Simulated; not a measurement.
Structure of amorphous Si25O48 on polar orthorhombic ZrO2 (001) (periodic cell): Atoms 1 to 96 are the crystal's; the lateral cell is the crystal's, and c was relaxed.

```xyz
169
Lattice="10.6476 0.0000 0.0000 0.0000 10.1959 0.0000 0.0000 0.0000 22.5359" Properties=species:S:1:pos:R:3 pbc="T T T"
O      1.1677     2.8323     1.6510
O      3.8306     2.3909     1.7490
O      1.3004     7.9540     1.5832
O      3.8981     7.5573     1.7743
O      6.4937     2.7120     1.5506
O      9.1965     2.3099     1.7471
O      6.5283     7.7809     1.4680
O      9.3119     7.3921     1.4250
O      4.4282     4.9185     2.0023
O      1.9575     0.5573     2.4672
O      4.6902     9.8615     2.4875
O      1.8216     5.4760     2.0866
O      9.8864     4.7380     2.6421
O      7.2222     0.4367     2.4621
O     10.0748     9.7487     2.5611
O      7.2033     5.4343     2.2840
O      1.3590     2.8677     4.3157
O      4.0369     2.4844     4.3218
O      1.3538     7.9228     4.1149
O      4.0179     7.5826     4.2576
O      6.7219     2.8146     4.2537
O      9.3594     2.4101     4.3763
O      6.6438     7.9148     4.1024
O      9.2745     7.4654     4.0844
O      3.2773     4.8990     4.6518
O      0.6309     0.5150     4.8835
O      3.2548     9.9697     4.8749
O      0.6188     5.5894     4.8709
O      8.5505     4.7722     4.9211
O      5.9552     0.5190     4.9543
O      8.5206     9.8843     4.7811
O      5.9156     5.5061     4.7230
O      1.1416     2.9249     7.0022
O      3.7774     2.5051     6.9691
O      1.0860     8.0216     6.6227
O      3.8116     7.6435     6.8421
O      6.4649     2.7640     6.8425
O      9.0673     2.4938     6.9833
O      6.4681     7.9815     6.7058
O      9.1113     7.5104     6.6406
O      4.3908     4.9853     7.1711
O      1.7273     0.4449     7.3344
O      4.5280    10.0499     7.3831
O      1.8708     5.6781     7.2508
O      9.7745     4.9719     7.3986
O      7.1801     0.4280     7.6271
O      9.6586     9.9934     7.1197
O      7.0333     5.5060     7.2494
O      1.4170     2.1907    10.9162
O      3.7656     2.7513     9.7536
O      1.4137     7.9355     9.2232
O      4.2669     7.7031     9.4869
O      6.1373     3.3932     9.2588
O      9.8989     2.8277     9.4577
O      6.9781     7.5773     9.1984
O      9.5910     7.9144     9.1447
O      4.5449     5.2695     9.7791
O     10.5965     0.0863     9.6691
O      2.8654     0.2320     9.6991
O      1.3915     4.4299     9.5469
O      8.0534     5.2732     9.8899
O      3.8112     1.2619    11.9060
O      5.7978     0.6912    10.1849
O      6.0277     6.5466    11.3428
Zr     5.0506     3.7567     0.4398
Zr     2.3913     1.3846     0.4763
Zr     5.0812     9.0423     0.5216
Zr     2.6455     6.5670     0.5318
Zr    10.2016     3.1341     0.0452
Zr     7.7182     1.1463     0.4811
Zr    10.4601     9.0742     0.6214
Zr     7.8359     6.1526     0.3015
Zr     2.7116     3.7897     2.9547
Zr     0.1445     1.5010     3.0234
Zr     2.7795     8.9853     2.9457
Zr     0.0889     6.4895     2.8814
Zr     8.1614     3.7653     2.9872
Zr     5.4713     1.4672     3.0443
Zr     8.1182     8.8555     2.7492
Zr     5.4603     6.5583     2.9108
Zr     5.1103     3.7975     5.5720
Zr     2.4116     1.4824     5.6120
Zr     5.0384     9.0189     5.4650
Zr     2.4368     6.6133     5.4211
Zr    10.3462     3.9093     5.6106
Zr     7.7941     1.4370     5.6049
Zr    10.3336     8.9685     5.2892
Zr     7.6847     6.5176     5.3745
Zr     2.6941     4.0220     8.0233
Zr    10.5744     1.3406     8.0401
Zr     2.8268     9.1224     8.1645
Zr     0.1218     6.6823     7.8161
Zr     7.9537     4.0237     8.2794
Zr     5.5088     1.4609     8.2829
Zr     8.0539     8.8066     7.8857
Zr     5.3198     6.6349     7.9150
Si     8.1739     6.9073    17.2522
Si     0.2261     4.9548    13.1051
Si     0.4293     3.4403    10.4261
Si     2.7753     3.6071    21.0137
Si     4.9944     3.7561    10.5822
Si     0.1608     8.7161     9.9596
Si     7.2116     8.0274    19.8369
Si     5.4687     1.2891    11.6804
Si     0.1698     0.6130    16.7449
Si     4.3017     7.7018    20.1628
Si     3.3930     5.3707    12.9302
Si     7.3689     4.0806    16.3844
Si    10.1799    10.0362    14.1615
Si     9.6637     7.7091    12.4599
Si     3.0414     5.4513    18.6723
Si     1.5056     7.5762    20.0290
Si     5.2389     9.9458    14.2319
Si     2.8799     1.5489    10.6187
Si     5.9631     8.1798    15.5892
Si     0.1345     2.4950    14.7316
Si     4.4963     5.6534    15.9905
Si     9.7123     8.9611    18.7238
Si     4.5075     6.6809    10.7457
Si     7.4351     6.6447    10.4968
Si     2.1718     0.5562    14.7847
O      9.3204     4.8847    22.4049
O      6.0103     0.5624    13.0493
O      4.0344     4.2534    11.9528
O      1.7640     0.3232    16.3861
O      3.8612     2.5066    21.6118
O      3.2255     9.8312     0.2446
O      4.2893     6.2747    19.3585
O      7.6470     7.4327    21.2767
O      4.3143     7.4700    21.7941
O      7.4360     7.6405    15.9849
O      8.3884     5.3438    16.8389
O      8.8476     2.0679    21.6696
O      9.9041     9.8651    15.7615
O      1.3606     7.1633    21.6037
O     10.4075     4.0185    14.3627
O     10.5096     2.1832    16.3379
O      3.3259     5.2293    17.0801
O      5.8448     4.7607    16.2434
O      2.9076     3.9982    19.4382
O     10.4499     4.2241    11.7086
O      1.8180     5.1341    13.1847
O     10.3587     0.1844    18.2331
O      9.5356     7.7674    17.6060
O      8.2681     9.2373    19.4448
O      1.1520     9.7849    13.9097
O      4.0442     5.4691    14.4334
O     10.1256     6.3897    13.2834
O      9.8857     1.4300    13.8232
O      5.9377     2.8475    11.6470
O      5.8755     9.8395    15.7808
O      3.1838     4.8615    22.0125
O      2.8843     8.4660    19.8013
O      6.3352     4.9578    22.1922
O      5.5041     8.3138    13.9874
O      0.4623     0.6659     0.1342
O      0.1395     8.4284    19.8332
O      7.2770     6.9248    18.6245
O      9.2490     8.9540    13.4183
O      1.3487     2.9562    21.4524
O      6.1123     0.3069    22.2555
O      1.6533     6.2917    19.0010
O      1.7299     2.1203    14.4517
O      8.3791     7.3889    11.5603
O      3.5091     6.7661    12.0191
O      3.7020     0.2368    14.4416
O      5.6491     8.5659    19.8408
O      4.8401     7.2323    16.3124
O      0.2193     8.2593    11.5099
```

The numbers are results of PBE, scalar-relativistic without spin-orbit coupling (plane waves to 420 eV, PAW), not measurements.

The film was packed at random, melted and quenched on the CHGNet potential while the crystal's atoms were held, annealed with the faces free, and all was then relaxed with DFT. O atoms were pushed apart under 1.9 Å during the dynamics, to hinder bonds among them. The hot cell started wider than the set density and was brought back towards it in steps. It is the lowest in DFT energy of 8 quenches. It is a model cell: composition and starting density were chosen by hand. No dispersion term was used.

Cut-offs for bonds: O-O 1.58 Å, O-Zr 2.68 Å, O-Si 1.96 Å, Zr-Zr 3.41 Å, Zr-Si 2.93 Å, Si-Si 2.60 Å. Two cations that share two anions don't count as bonded, nor two that share one unless they lie closer than Zr-Zr 3.32 Å, Zr-Si 2.85 Å, Si-Si 2.38 Å.

**Question.** Which bonds join crystal and film, and how many per nm² of interface (two interfaces a cell)?

**Answer.** Zr-O: 23 (10.6 per nm²), O-Si: 21 (9.7 per nm²).

**Question.** Give the coordination and bond lengths of the film's atoms.

**Answer.** 
- Mean coordination of O = 2.10 (43 with 2, 5 with 3)
- Mean coordination of Si by anions = 3.96 (1 with 2, 23 with 4, 1 with 5)
- Mean O-Si bond = 1.642 Å (spread 0.023 Å)
- Mean O-Zr bond = 2.109 Å (spread 0.182 Å)
- Bond angle at O = mean 127.1°, spread 21.1°
- Bond angle at Si = mean 109.2°, spread 9.2°

**Question.** How many Si atoms have 0, 1, 2, 3 and 4 or more oxygen neighbours?

**Answer.** 2: 1, 4: 23, 5: 1.
